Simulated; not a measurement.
Cell of bcc Nb (0 0 1) on zinc-blende InSb (0 0 1) (film strained to the substrate, started from cuts of the bulks and a machine-learned relaxation; slabs In4Sb4 and Nb12, which can lie off the formulas), relaxed at this level with a, b, gamma of the cell held. The thin InSb slab did not stay zinc-blende: in the relaxed cell In and Sb share four planes, much as in distorted rocksalt, so the curve is not that of a junction with zinc-blende InSb:

```
InNb3Sb
1.0
    4.69336     0.00333     0.04702
    0.00019     4.68399    -0.30272
   -2.22892    -3.42213    20.29425
In Sb Nb
4 4 12
Direct
  0.50471   0.12607   0.21601
  0.11510   0.48618   0.07814
  0.35386   0.89901   0.48708
  0.50450   0.76028   0.35079
  0.09883   0.63188   0.22165
  0.61430   0.97768   0.07000
  0.86864   0.40787   0.49657
  0.90311   0.25526   0.34571
  0.43841   0.07162   0.66017
  0.93989   0.57241   0.66083
  0.40855   0.49545   0.58305
  0.90422   0.99503   0.58284
  0.50604   0.23526   0.82643
  0.00658   0.73481   0.82635
  0.47212   0.65081   0.74019
  0.97169   0.15085   0.74001
  0.56907   0.39118   0.98341
  0.07367   0.89072   0.98298
  0.53979   0.81365   0.90562
  0.03883   0.31390   0.90598
```

These are PBE (plane waves to 420 eV, PAW) values and carry that method's errors. Scalar-relativistic, without spin–orbit coupling; the runs are not spin-polarised. Its k-point mesh 7×7×1, Fermi–Dirac width 0.05 eV.

Give the plane-averaged electrostatic potential energy of an electron along the normal (the smooth PAW potential), about its mean over the cell.

(z (Å), V (eV)): (0.000, -4.64); (0.279, -0.22); (0.418, 1.50); (0.696, 2.26); (0.836, 1.50); (1.114, -0.34); (1.393, -1.35); (1.532, -1.36); (1.810, -0.27); (1.950, 0.92); (2.228, 4.42); (2.507, 7.88); (2.646, 8.90); (2.924, 9.67); (3.064, 9.56); (3.342, 8.25); (3.621, 4.98); (3.760, 3.08); (4.038, 0.16); (4.317, -1.02); (4.456, -0.97); (4.735, 0.35); (4.874, 1.62); (5.152, 4.92); (5.431, 7.69); (5.570, 8.35); (5.849, 8.15); (5.988, 7.29); (6.266, 4.26); (6.545, 1.09); (6.684, -0.03); (6.963, -1.03); (7.102, -0.92); (7.380, 0.58); (7.659, 3.75); (7.798, 5.65); (8.077, 8.59); (8.216, 9.28); (8.495, 9.53); (8.773, 8.40); (8.912, 7.10); (9.191, 3.40); (9.330, 1.63); (9.609, -0.72); (9.887, -1.39); (10.026, -1.19); (10.305, 0.13); (10.583, 1.96); (10.723, 2.43); (11.001, 0.75); (11.140, -1.25); (11.419, -5.54); (11.697, -7.46); (11.837, -7.04); (12.115, -4.05); (12.254, -2.26); (12.533, -0.91); (12.811, -3.48); (12.951, -5.19); (13.229, -6.99); (13.368, -6.63); (13.647, -3.76); (13.925, -0.58); (14.065, -0.22); (14.343, -2.66); (14.482, -4.53); (14.761, -6.96); (15.039, -6.00); (15.179, -4.32); (15.457, -0.14); (15.597, 1.36); (15.875, 0.83); (16.154, -3.14); (16.293, -5.11); (16.571, -7.06); (16.850, -5.50); (16.989, -3.77); (17.268, -0.60); (17.407, -0.30); (17.685, -2.77); (17.964, -6.09); (18.103, -6.91); (18.382, -5.98); (18.521, -4.46); (18.799, -1.35); (19.078, -1.56); (19.217, -3.11); (19.496, -6.51); (19.635, -7.38); (19.913, -6.38)
